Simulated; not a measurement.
# Corundum In2O3 (high-pressure phase)

Level of theory: PBE-D3(BJ) (plane waves, PAW).

Numerical settings: plane-wave cutoff 520 eV, scalar-relativistic PAW data made under PBE.

Cell: relaxed at this level.

```json
{
 "equilibrium_lattice_constant_a": "5.550 Å",
 "lattice_parameter_c": "14.625 Å"
}
```

Spin–orbit coupling is not included.

It cost about 50 core-seconds (a rough figure) of CPU time.
